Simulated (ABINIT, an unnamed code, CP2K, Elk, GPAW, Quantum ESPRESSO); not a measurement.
# One structure in several programs: MgSe (F-43m, 2 atoms in the cell)

Self-consistent single point.

```
CELL_PARAMETERS angstrom
      0.00000     2.96893     2.96893
      2.96893     0.00000     2.96893
      2.96893     2.96893     0.00000
ATOMIC_POSITIONS crystal
  Mg 0.00000 0.00000 0.00000
  Se 0.25000 0.25000 0.25000
```

All programs got the same cell, k-point mesh and kind of occupations (some realise fixed ones as a very narrow smearing) (in the unnamed code's words: kpoints.mp_grid.grid = 7 7 7; scf.occupations.method = fixed); potentials, basis and cutoffs are each program's usual ones.

```
code                                                                                                          model  pressure (GPa)  gap on the mesh (eV)  k-points       cutoff
----------------  -------------------------------------------------------------------------------------------------  --------------  --------------------  --------  -----------
unnamed                                                                             PBEsol, PAW files made with PBE           -0.03                 2.518        20       420 eV
GPAW                                                          PBEsol, GPAW PAW datasets PBEsol (made by gpaw-setup)            0.04                 2.527        20       850 eV
ABINIT                               PBEsol, norm-conserving pseudopotentials (PseudoDojo nc-sr-04 PBEsol standard)           -0.01                 2.512        20        43 Ha
Elk               PBEsol, all-electron FP-LAPW, Elk's shipped species files, APW+lo basis with extra local orbitals               –                 2.466        30   rgkmax 7.5
Quantum ESPRESSO                              PBEsol, PseudoDojo standard norm-conserving (PBESOL) pseudopotentials           -0.05                 2.512        20        90 Ry
CP2K                                     PBEsol, GPW, TZVP-MOLOPT-SR-GTH basis, GTH-PBE potentials (GTH_POTENTIALS)            2.27                 2.378       172  grid 400 Ry
```

A dash marks a value that a program does not give, or that is left out as unsure.

Gaps are read on the mesh.

The spread over the programs that give each value: pressure within 2.32 GPa; gap on the mesh within 0.149 eV.

The starting cell comes from a database of computed structures (which also holds hypothetical and non-ambient phases and stackings), without a prior relaxation at this level.

Q: Why do the programs differ, and what cannot be compared?

A: Differences of this kind can come from the potentials, where these differ, and from what each basis and cutoff leave unconverged. The valence holds different numbers of electrons (unnamed code 26, GPAW 16, ABINIT 26, Quantum ESPRESSO 26, CP2K 8). The zero of total energies and Fermi levels follows the potentials and each program's conventions, so they are not compared here. CP2K uses small atom-centred bases, whose incompleteness enters pressures, forces and empty levels differently from a plane-wave cutoff. Elk treats all electrons, but the usual bases taken here (sphere radii, linearisation, local orbitals, empty states) were not tested for convergence, so the values are no reference for the others. The unnamed code's pressure is given at a fixed set of plane waves, as the other plane-wave codes print theirs. The programs reduce the same mesh by symmetry to different extents, which changes the work and not the result. In the pressure, CP2K (by 2.28) lies more than 1 GPa from the median of the plane-wave programs. In the gap, CP2K (by 0.137) lies more than 0.12 eV from the median of the plane-wave programs.

Left out of this page: FLEUR (with a known weakness of the program); SIESTA (unsound by tests on forces, stress, charge or solver warnings).

Keys are those of the unnamed code.
